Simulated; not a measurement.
Unnamed-code run on CdSe (Imm2, 2 atoms in the cell): self-consistent single point.

Method of the run: LDA (PW92), default PAW files made with PBE (plane waves; the unnamed code).

The change in words: 1 x 1 x 1 supercell, one Se atom moved by 0.02 angstrom along z. Reference geometry:
```xyz
2
Lattice="0.0000 3.0401 3.0401 3.0401 0.0000 3.0401 3.0401 3.0401 0.0000" Properties=species:S:1:pos:R:3 pbc="T T T"
Cd     0.0000     0.0000     0.0000
Se     1.5201     1.5201     1.5201
```

Reference input (self-consistent single point, DFT, LDA (PW92), plane waves, default PAW files made with PBE): basis.ecutwfc = 420 eV; kpoints.mp_grid.grid = 7 7 7; hamiltonian.xc = lda; hamiltonian.pseudopotentials = {kind: paw} (the program's default PAW files); scf.occupations.method = fermi_dirac; scf.occupations.width = 0.01 eV. This run's input differs from it in these lines:

Unnamed-code input:
```diff
@@ -8,3 +8,3 @@
     - { symbol: Cd, position: [0.00000000, 0.00000000, 0.00000000] }
-    - { symbol: Se, position: [0.25000000, 0.25000000, 0.25000000] }
+    - { symbol: Se, position: [0.25328900, 0.25328900, 0.24671100] }
 basis:
```

Output (repeated stretches shortened):

```
SCF iter   1: F=—  HF=-13502.229202 eV  |F-HF|=—  |Δ(HF+E_count)|=         —  Δρ=7.16e-3  dr2=2.27e-2  ethr=1.77e-3  ⟨swp⟩=6.0  Hψ=6167  notcnv=0
all-band conjugate gradients solve this SCF's bands
preconditioner: auto → none
SCF iter   2: F=—  HF=-13502.222521 eV  |F-HF|=—  |Δ(HF+E_count)|=   6.68e-3  Δρ=2.47e-3  dr2=1.51e-3  ethr=6.32e-5  ⟨swp⟩=2.0  Hψ=2688  notcnv=0
SCF iter   3: F=—  HF=-13502.222217 eV  |F-HF|=—  |Δ(HF+E_count)|=   3.04e-4  Δρ=1.14e-3  dr2=3.18e-4  ethr=4.20e-6  ⟨swp⟩=2.0  Hψ=2176  notcnv=0
SCF iter   4: F=—  HF=-13502.222179 eV  |F-HF|=—  |Δ(HF+E_count)|=   3.78e-5  Δρ=2.58e-4  dr2=4.66e-5  ethr=8.83e-7  ⟨swp⟩=2.0  Hψ=1942  notcnv=0
SCF iter   5: F=—  HF=-13502.222164 eV  |F-HF|=—  |Δ(HF+E_count)|=   1.56e-5  Δρ=2.50e-5  dr2=2.77e-7  ethr=1.30e-7  ⟨swp⟩=2.0  Hψ=1951  notcnv=0
SCF iter   6: F=-13502.222164 eV  HF=-13502.222164 eV  |F-HF|=2.69e-9  |Δ(HF+E_count)|=   2.98e-8  Δρ=6.21e-6  dr2=1.54e-8  ethr=2.78e-10  ⟨swp⟩=5.0  Hψ=5934  notcnv=0
SCF 1 converged in 6 iterations: F = -13502.222164 eV  dr2 = 1.54e-8
Free energy (F): -13502.222164 eV
Internal energy: -13502.222164 eV  (E = F + TS)
E sigma→0 (E₀):  -13502.222164 eV
Fermi energy:    7.345050 eV
--- Forces (eV/Å), atoms counted from 1 ---
  atom   1  Cd     0.00000000     0.00000000     0.09143035
  atom   2  Se    -0.00000000    -0.00000000    -0.09143227
--- Stress (GPa, compression-positive) ---
       -1.906971      -0.311268       0.000000
       -0.311268      -1.906971       0.000000
       -0.000000       0.000000      -1.915815
  P = ⅓ Tr σ = -1.9099 GPa (-19.099 kbar)
  The stress holds the Pulay correction. Without it, at fixed plane waves, as pw.x and ABINIT print it: P = -1.9339 GPa
```

The run converged in 6 iterations. Against the reference run the free energy is nearly the same (within 1 meV/atom), the pressure moves little (-1.92 to -1.91 GPa), the largest force goes from 0.000 to 0.091 eV/Å and the gap on the mesh goes from 0.332 to 0.321 eV.

The starting cell has typed, rounded lattice constants, without a prior relaxation at this level. Its lattice was rescaled by up to half a per cent. For this run, on top of that: 1 x 1 x 1 supercell, one Se atom moved by 0.02 angstrom along z. The unnamed code's pressure includes its estimate of the finite-basis (Pulay) stress.
